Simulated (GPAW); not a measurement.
Band structure of Cs₂SnI₆ (Fm-3m, 9 atoms in the cell).

```xyz
9
Lattice="0.0000 5.8898 5.8898 5.8898 0.0000 5.8898 5.8898 5.8898 0.0000" Properties=species:S:1:pos:R:3 pbc="T T T"
Cs     2.9449     2.9449     2.9449
Cs     8.8346     8.8346     8.8346
Sn     0.0000     0.0000     0.0000
I      8.8941     5.8898     5.8898
I      2.8854     5.8898     5.8898
I      5.8898     8.8941     5.8898
I      5.8898     2.8854     5.8898
I      5.8898     5.8898     8.8941
I      5.8898     5.8898     2.8854
```

Method: PBE, GPAW PAW datasets PBE (gpaw-data 1.0.1) (plane waves; GPAW).

Settings: mode = pw; ecut = 600 eV; xc = PBE; kpts = 3 3 3; mesh shift (steps) = 0 0 0; occupations.name = fermi-dirac; occupations.width = 0.02 eV; nbands = -4; convergence.bands = -2; symmetry.symmorphic = false; symmetry.tolerance = 0.0005; maxiter = 100; bandpath_npoints = 50.

The starting cell comes from a database of computed structures (which also holds hypothetical and non-ambient phases and stackings), without a prior relaxation at this level. Spin-orbit coupling is off.

Q: Predict the gap along the standard path and the places of the band edges.

A: The gap along the path is 0.14 eV, direct at Γ to within 0.01 eV.

Levels in eV from the top of the valence band on the SCF mesh, bands 34 to 41:
```
point     34     35     36     37    38    39    40    41
-----  -----  -----  -----  -----  ----  ----  ----  ----
Γ      -0.46   0.00   0.00   0.00  0.14  4.00  4.00  4.00
X      -0.67  -0.67  -0.63  -0.03  1.37  4.49  4.49  4.68
W      -0.71  -0.61  -0.36  -0.36  1.37  4.45  4.65  4.65
K      -0.68  -0.62  -0.58  -0.16  1.35  4.23  4.68  4.81
L      -0.44  -0.35  -0.28  -0.28  1.06  3.49  5.03  5.03
U      -0.68  -0.62  -0.58  -0.16  1.35  4.23  4.68  4.81
```
